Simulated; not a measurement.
# SiC (zinc blende, 3C), cut as sphere centred on an atom, 163 atoms under the ending, 1.48 nm across, dimers on {100} faces

Level of theory: PBE (plane waves to 420 eV, PAW).

k-points: zone centre alone; occupations: Fermi-Dirac, 0.020 eV; spin polarisation not allowed. Spin-orbit coupling is left out.

 The relaxation kept the symmetry of its start, so a lower minimum of less symmetry isn't excluded.

Levels round the gap, from the highest filled one. Energies count from the highest filled level. The ending is 92 hydrogen atoms. The participation number counts the atoms that a level spreads over, hydrogen included, the last column its weight on the outer atoms and the ending.

```json
[
 {"level": "filled, level 365", "E (eV)": "-0.23", "participation number": "140", "weight": "0.56"},
 {"level": "filled, level 366", "E (eV)": "-0.23", "participation number": "140", "weight": "0.56"},
 {"level": "filled, level 367", "E (eV)": "-0.23", "participation number": "140", "weight": "0.56"},
 {"level": "filled, level 368", "E (eV)": "-0.08", "participation number": "149", "weight": "0.47"},
 {"level": "filled, level 369", "E (eV)": "-0.08", "participation number": "149", "weight": "0.47"},
 {"level": "filled, level 370", "E (eV)": "-0.08", "participation number": "149", "weight": "0.47"},
 {"level": "filled, level 371", "E (eV)": "0.00", "participation number": "100", "weight": "0.66"},
 {"level": "filled, level 372", "E (eV)": "0.00", "participation number": "100", "weight": "0.66"},
 {"level": "empty, level 373", "E (eV)": "2.99", "participation number": "118", "weight": "0.30"},
 {"level": "empty, level 374", "E (eV)": "2.99", "participation number": "118", "weight": "0.30"},
 {"level": "empty, level 375", "E (eV)": "2.99", "participation number": "118", "weight": "0.30"},
 {"level": "empty, level 376", "E (eV)": "3.48", "participation number": "132", "weight": "0.74"},
 {"level": "empty, level 377", "E (eV)": "3.52", "participation number": "191", "weight": "0.53"},
 {"level": "empty, level 378", "E (eV)": "3.55", "participation number": "196", "weight": "0.53"},
 {"level": "empty, level 379", "E (eV)": "3.55", "participation number": "196", "weight": "0.53"},
 {"level": "empty, level 380", "E (eV)": "3.74", "participation number": "170", "weight": "0.65"}
]
```
